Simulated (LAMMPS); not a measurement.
Symmetric tilt boundaries about [001] in SiC (zinc blende) at 0 K, each the lowest of many starting structures.

Model: classical force field (static), pair style tersoff, file SiC_1994.tersoff (LAMMPS).

| rotation (°) | energy | Σ | excess volume | plane |
|---|---|---|---|---|
| 22.6 | 4.62 J/m² | 13 | 0.90 Å | (510) |
| 36.9 | 3.74 J/m² | 5 | 0.65 Å | (310) |
| 53.1 | 3.14 J/m² | 5 | 0.43 Å | (210) |

Caution: in zinc blende a boundary also has a polarity, which the axes of the two grains fix.

Caution (rows 36.9; 53.1): the lowest energy was reached by under three starts, so a lower structure may have been missed.
